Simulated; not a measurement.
**Step by step: formation energy of LaAl7N8 (Cm) from the elements**

We look at the formation energy of LaAl7N8 (Cm) from the elements. Reaction: La (P6₃/mmc) + 7 Al (fcc) + 4 N2 (gas) → LaAl7N8 (Cm). Negative: the products are lower in energy. The value is per atom of the solid.

LaAl7N8 (Cm), 32 atoms in the cell; this is a structure built by hand that this text hasn't matched to a measured one. Conventional cell: a = 11.080 Å, b = 6.531 Å, c = 10.415 Å, α = γ = 90.00°, β = 90.38°.

Method: PAW, neutral cells at 0 K with nuclei at rest, on structures from PBE. The program runs with its default PAW set. Larger cells are relaxed from a start prepared with the learned potential CHGNet, on a coarser mesh till forces fall under 0.03 eV/Å, which some starts already meet. A dispersion term (D3(BJ), or D4 for r2SCAN) was computed beside these levels and is taken off wherever the name lacks it. The runs are scalar-relativistic, without spin-orbit coupling.

Total energies of the cells in eV, at zero smearing width. They compare only within one column; the weights balance every element.

| cell | atoms | weight | PBE |
|---|---|---|---|
| LaAl7N8 (Cm) | 32 | +2 | -26207.20031 |
| La (P6₃/mmc) | 4 | −1 | -25000.38286 |
| Al (fcc) | 1 | −28 | -537.50370 |
| N2 (gas) | 2 | −16 | -768.02626 |

PBE: 2 × (-26207.20031) − (-25000.38286) − 28 × (-537.50370) − 16 × (-768.02626) = -75.494 eV; dividing by 64 atoms gives -1.18 eV/atom.

What follows from the PBE value: A formula unit of LaAl7N8 has 16 atoms, so it forms with -1.1796 × 16 = -18.874 eV, or -1821.1 kJ/mol at 96.485 kJ/mol per eV.
